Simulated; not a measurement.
## hcp Ti (1 0 0) on HfSiO4 (1 1 0) (film strained to the substrate, started from cuts of the bulks and a machine-learned relaxation)

A periodic stack without vacuum, hcp Ti (1 0 0) on HfSiO4 (1 1 0) (film strained to the substrate, started from cuts of the bulks and a machine-learned relaxation): substrate slab Hf5O24Si5, film Ti16, surface cells [[1, 0], [1, 1]] and [[-1, 1], [-1, -1]], film strained by +1.0 and +2.3 %, outermost planes O/O and Ti/Ti as cut, which need not be the usual terminations and can put a slab off its formula.

The start was prepared with a machine-learned potential, and the result is one local minimum, with the in-plane cell held and forces under 0.04 eV/Å; the film can end far from its bulk form.

Calculation: PBE (plane waves to 420 eV, PAW). Scalar-relativistic, without spin–orbit coupling; the runs are not spin-polarised; PBE gaps are too small against experiment. Its k-point mesh 5×5×1, Fermi–Dirac width 0.05 eV.

The interface area is 28.3 Å², the period comes out as 23.47 Å and the gaps between the outermost planes at the two interfaces is 0.34 and 0.18 Å. The O–Ti contacts across the interfaces within 1.22 times the sum of covalent radii is 16, mean 2.07 Å and the Hf–Ti contacts across the interfaces within 1.22 times the sum of covalent radii is 9, mean 3.57 Å. The Si–Ti contacts across the interfaces within 1.22 times the sum of covalent radii comes out as 1, mean 3.23 Å. The hole barrier (PBE, at the middle of a substrate layer that carries a field) is 3.53 eV. The electron barrier (PBE, at the middle of a substrate layer that carries a field) is 1.78 eV and the slope of the mean potential energy in the substrate is -1.3 MV/cm × e.

```xyz
50
Lattice="5.5703 0.0004 -0.3134 -2.3348 5.0657 0.1195 -0.5757 -1.7275 23.5425" Properties=species:S:1:pos:R:3 pbc="T T T"
Hf     0.2689     3.2650     4.2391
Hf     1.3388     0.7443     1.7853
Hf     4.4914     0.7332     8.7018
Hf     3.1959     3.2587     6.4248
Hf     1.8389     0.7390    11.2502
O     -0.0411     4.6055     0.4965
O      2.7959     4.4820     0.7713
O     -0.1151     1.1924     3.3430
O     -1.3204     3.7583     2.9256
O      3.1396     1.8405     0.9622
O      2.8575     0.2733     3.2594
O      1.6184     2.8116     2.6364
O      0.3713     1.4365    -0.0342
O      4.1545     2.0968     4.9086
O      1.3904     2.1037     5.6535
O      1.8036     3.7110     7.9981
O      2.9320     1.1842     7.3204
O     -0.6556     4.3981     5.7964
O     -0.8259     2.8185     8.1594
O      0.3063     0.2862     7.4604
O      2.1075     4.3999     4.9875
O      2.7964    -0.4200     9.7074
O      5.6064    -0.3874    10.1323
O      0.6854     1.2284    13.0043
O     -0.7784     3.6902    12.1872
O      3.5458     1.8555    10.2491
O      3.1629     0.2668    12.8863
O      2.2170     2.8597    12.0183
O      0.7251     1.8906     9.8161
Si     2.9560     3.2138     1.7976
Si     4.2354     0.7220     4.0148
Si     1.5751     0.7293     6.5233
Si     0.5412     3.2663     8.9472
Si     3.4563     3.2708    11.0639
Ti     2.0083     0.7508    14.7320
Ti    -1.8897     3.2601    15.3360
Ti     4.7670     0.7818    13.7634
Ti     0.7968     3.2868    13.3516
Ti     3.0807     1.7869    17.4869
Ti     1.6771    -0.8606    17.8871
Ti    -0.2506     0.5520    16.5059
Ti     1.0052     3.2183    16.0210
Ti     0.8974    -2.1747    20.1910
Ti     2.6596     0.4862    20.3451
Ti     0.4383     1.5784    18.7819
Ti     4.4543    -0.6617    18.4581
Ti     0.1855    -2.4030    22.7174
Ti     0.8877     3.8771    23.2542
Ti     3.7618    -2.0721    20.6313
Ti    -0.2292     0.2457    21.6560
```
